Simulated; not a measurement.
A thermal frame of CoSi2 (fluorite type), cell Co32Si64, with the crystal as the starting point [in the run: it stayed crystalline; mean temperature 309 K (target 300 K); density 4.91 g/cm³], from MD with PBE at 300 K. Level of theory: PBE (plane waves, PAW).

| Item | Result |
|---|---|
| plane-wave cutoff | 420 eV |
| k-points | one point, (1/4, 1/4, 1/4) |
| Fermi-Dirac width | 0.086 eV |
| spin | not polarised; no spin-orbit coupling |

A check of the k-sampling: on the last frame of the same run a denser mesh moved the PBE forces by 0.027 eV/Å rms, the static pressure by -0.16 GPa and the free energy by 2 meV/atom.

```
CELL_PARAMETERS angstrom
     10.75910     0.00000     0.00000
      0.00000    10.75910     0.00000
      0.00000     0.00000    10.75910
ATOMIC_POSITIONS crystal
  Si 0.12376 0.37849 0.37613
  Si 0.12093 0.12469 0.37597
  Si 0.10343 0.12309 0.12102
  Si 0.10174 0.38450 0.12236
  Si 0.36672 0.38112 0.10088
  Si 0.36931 0.11842 0.12248
  Si 0.37074 0.12925 0.36829
  Si 0.36310 0.37616 0.37540
  Co 0.98213 0.99684 0.00382
  Co 0.98600 0.25266 0.25138
  Co 0.23689 0.99898 0.24444
  Co 0.23419 0.25007 0.99398
  Si 0.10787 0.38240 0.87071
  Si 0.12099 0.12245 0.86479
  Si 0.11362 0.12383 0.62010
  Si 0.11371 0.37552 0.62836
  Si 0.35553 0.36952 0.62257
  Si 0.36244 0.11455 0.62213
  Si 0.36206 0.11969 0.87242
  Si 0.36115 0.37527 0.87109
  Co 0.99662 0.99798 0.50593
  Co 0.98319 0.24063 0.75170
  Co 0.24537 0.99621 0.74436
  Co 0.24554 0.24189 0.50335
  Si 0.10803 0.87904 0.37391
  Si 0.12676 0.61841 0.36881
  Si 0.12228 0.61845 0.13176
  Si 0.11101 0.86759 0.13331
  Si 0.35911 0.87488 0.12531
  Si 0.36913 0.63034 0.12057
  Si 0.36116 0.60978 0.37187
  Si 0.35536 0.87688 0.36866
  Co 0.98925 0.50530 0.99329
  Co 0.98938 0.75458 0.26368
  Co 0.24497 0.49033 0.24495
  Co 0.23835 0.74662 0.00304
  Si 0.11014 0.88055 0.88204
  Si 0.10952 0.62364 0.87686
  Si 0.10862 0.63396 0.62372
  Si 0.11904 0.86959 0.62868
  Si 0.36468 0.86725 0.61923
  Si 0.36078 0.62146 0.62540
  Si 0.36619 0.61924 0.87108
  Si 0.36281 0.86657 0.88346
  Co 0.99764 0.51105 0.50099
  Co 0.99065 0.75504 0.75099
  Co 0.23191 0.50204 0.73840
  Co 0.23327 0.74751 0.49243
  Si 0.62418 0.37423 0.37277
  Si 0.61515 0.13333 0.37167
  Si 0.61519 0.12378 0.11769
  Si 0.61894 0.38842 0.12387
  Si 0.86439 0.38544 0.12093
  Si 0.86171 0.12600 0.12421
  Si 0.86348 0.12174 0.36699
  Si 0.87087 0.37449 0.37454
  Co 0.48589 0.99693 0.99841
  Co 0.49426 0.26313 0.24510
  Co 0.73738 0.00917 0.25052
  Co 0.73583 0.25227 0.99684
  Si 0.62082 0.37911 0.87428
  Si 0.61284 0.12072 0.86944
  Si 0.61027 0.12176 0.61042
  Si 0.61954 0.36664 0.62118
  Si 0.86969 0.37038 0.63002
  Si 0.86538 0.11468 0.62264
  Si 0.85722 0.11782 0.87868
  Si 0.85578 0.37350 0.87210
  Co 0.48674 0.99920 0.48775
  Co 0.48706 0.24522 0.76137
  Co 0.73358 0.99915 0.75012
  Co 0.74984 0.24420 0.49726
  Si 0.61158 0.87803 0.35797
  Si 0.61297 0.62442 0.38478
  Si 0.61749 0.62673 0.11348
  Si 0.60183 0.86702 0.12072
  Si 0.85821 0.87417 0.12843
  Si 0.86496 0.62911 0.11707
  Si 0.85602 0.62867 0.36880
  Si 0.86088 0.88279 0.37853
  Co 0.49236 0.50789 0.99323
  Co 0.48895 0.74315 0.25459
  Co 0.73825 0.50988 0.25332
  Co 0.73825 0.75224 0.00064
  Si 0.60935 0.88544 0.86776
  Si 0.60925 0.62244 0.86764
  Si 0.60026 0.63462 0.62369
  Si 0.61137 0.88348 0.61170
  Si 0.86298 0.88222 0.61996
  Si 0.86326 0.62869 0.62062
  Si 0.86528 0.62762 0.86576
  Si 0.85767 0.86898 0.87270
  Co 0.48822 0.49153 0.49497
  Co 0.48711 0.76432 0.74833
  Co 0.73958 0.50204 0.73991
  Co 0.73903 0.74929 0.49769
```

Task: Give the forces on all atoms (eV/Å), the static pressure (no kinetic part).

Result: 
| atom | Fx Fy Fz |
|---|---|
| Si1 | -0.812 -0.669 0.185 |
| Si2 | -0.596 0.054 -0.382 |
| Si3 | 0.754 0.299 0.076 |
| Si4 | 0.917 -1.180 -0.037 |
| Si5 | -0.153 -0.587 1.410 |
| Si6 | -0.610 1.108 0.093 |
| Si7 | -0.458 0.035 -0.299 |
| Si8 | 0.318 -0.982 -0.141 |
| Co9 | 0.226 -0.196 -0.288 |
| Co10 | 0.649 0.135 -0.379 |
| Co11 | -0.079 0.652 0.048 |
| Co12 | -0.183 0.058 0.409 |
| Si13 | 0.280 -0.777 -0.060 |
| Si14 | -0.644 -0.185 0.645 |
| Si15 | 0.277 0.098 0.714 |
| Si16 | -0.515 -0.630 -0.695 |
| Si17 | 1.020 0.219 0.429 |
| Si18 | 0.610 0.486 0.088 |
| Si19 | -0.041 0.142 0.382 |
| Si20 | -0.067 0.003 -0.323 |
| Co21 | -0.546 0.216 -0.921 |
| Co22 | 0.448 0.420 0.080 |
| Co23 | -0.456 -0.528 0.602 |
| Co24 | -0.689 0.673 -0.579 |
| Si25 | 0.868 0.123 0.316 |
| Si26 | -0.971 0.207 0.072 |
| Si27 | -0.773 0.746 -0.549 |
| Si28 | -0.081 0.426 -0.761 |
| Si29 | 0.295 -0.289 0.068 |
| Si30 | -0.209 -0.688 0.321 |
| Si31 | 0.541 1.228 0.191 |
| Si32 | 0.474 -0.368 0.269 |
| Co33 | -0.851 -0.152 0.570 |
| Co34 | -0.344 -1.004 -1.315 |
| Co35 | -0.061 -0.009 -0.692 |
| Co36 | -0.382 -0.107 -0.221 |
| Si37 | 0.412 -0.425 -0.366 |
| Si38 | 0.685 0.726 -0.569 |
| Si39 | 0.359 -0.204 0.266 |
| Si40 | -0.069 0.462 -0.333 |
| Si41 | -0.401 0.696 -0.586 |
| Si42 | 0.151 0.357 -0.617 |
| Si43 | -0.715 0.825 -0.300 |
| Si44 | -0.321 0.592 -0.524 |
| Co45 | -0.697 -1.116 -0.639 |
| Co46 | -0.312 0.086 -0.053 |
| Co47 | 0.614 0.106 1.424 |
| Co48 | 0.932 0.003 0.136 |
| Si49 | -0.274 0.236 0.222 |
| Si50 | -0.218 -0.198 -0.284 |
| Si51 | -0.224 0.256 0.252 |
| Si52 | -0.309 -0.640 -0.190 |
| Si53 | -0.358 -0.655 0.319 |
| Si54 | 0.022 0.330 -0.146 |
| Si55 | 0.763 0.266 0.705 |
| Si56 | -0.337 0.679 0.335 |
| Co57 | 0.129 0.072 0.327 |
| Co58 | -0.434 -0.662 -0.387 |
| Co59 | -0.389 -1.085 -0.652 |
| Co60 | 0.194 0.003 0.433 |
| Si61 | -0.775 -0.182 -0.451 |
| Si62 | 0.013 0.331 0.628 |
| Si63 | 0.179 0.436 1.026 |
| Si64 | -0.443 0.181 0.186 |
| Si65 | -0.164 0.464 -0.795 |
| Si66 | -0.164 0.730 0.281 |
| Si67 | 0.348 0.316 -0.227 |
| Si68 | 0.821 0.178 -0.141 |
| Co69 | 0.031 0.024 -0.044 |
| Co70 | 0.226 0.632 -1.644 |
| Co71 | 0.468 0.107 -1.023 |
| Co72 | -0.417 0.371 0.191 |
| Si73 | 0.118 -0.236 1.037 |
| Si74 | -0.186 -0.015 -0.698 |
| Si75 | -0.261 -0.025 1.034 |
| Si76 | 0.811 0.546 0.104 |
| Si77 | 0.228 0.109 0.123 |
| Si78 | 0.103 0.091 0.676 |
| Si79 | 0.881 -0.048 0.834 |
| Si80 | -0.035 -0.345 -0.272 |
| Co81 | -0.066 -0.672 -0.243 |
| Co82 | -0.417 0.072 -0.368 |
| Co83 | 0.247 -0.698 -0.825 |
| Co84 | -0.187 -0.100 -0.723 |
| Si85 | 0.187 -1.052 0.627 |
| Si86 | 0.837 0.926 -0.311 |
| Si87 | 0.886 -0.631 -0.172 |
| Si88 | 0.152 -0.590 0.491 |
| Si89 | -0.059 -0.878 0.554 |
| Si90 | 0.185 -0.036 0.044 |
| Si91 | -0.479 -0.072 0.257 |
| Si92 | 0.226 0.646 -0.055 |
| Co93 | 0.169 0.243 1.301 |
| Co94 | 0.048 -1.455 -0.112 |
| Co95 | -0.423 0.084 0.285 |
| Co96 | -0.448 0.861 0.328 |
- static pressure (no kinetic part): -0.34 GPa
